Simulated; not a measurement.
The reference is SnSe2 in the CdI2 type structure (space group P-3m1, No. 164; layered, stacked along the Cartesian z axis).

```yaml
crystal:
  lattice:
    - [3.84028, 0.00000, 0.00000]
    - [-1.92014, 3.32578, 0.00000]
    - [0.00000, 0.00000, 6.00569]
  atoms:
    - { symbol: Sn, position: [0.00000, 0.00000, 0.00000] }
    - { symbol: Se, position: [0.33333, 0.66667, 0.26533] }
    - { symbol: Se, position: [0.66667, 0.33333, 0.73467] }
```

Cartesian axes are those of the cell as printed.

All numbers come from an electronic-structure code, PBE-D3(BJ), PAW, cutoff 420 eV, spin-orbit coupling left out.

Base values:

| Quantity | Result |
|---|---|
| Gap character | indirect, K–Γ (79 % along) → k = (0, 0.400, 1/3) in the run's primitive reciprocal basis |
| Volume per atom | 25.57 Å³ |

It is then changed as follows: compressive biaxial strain of 1.18 % in the plane normal to [001], as in epitaxy on a mismatched substrate; the out-of-plane cell vector and the atoms relax.

Q: Estimate the effect on the gap character.

A: The gap character does not change: the gap stays indirect, with the valence band maximum 79 % along K–Γ and the conduction band minimum at k = (0, 0.400, 1/3) or its symmetry equivalents.

Q: What does the calculation give for the volume per atom after the change?

A: The volume per atom drops by 0.275 Å³ to 25.29 Å³.

Stability against distortions was not tested.
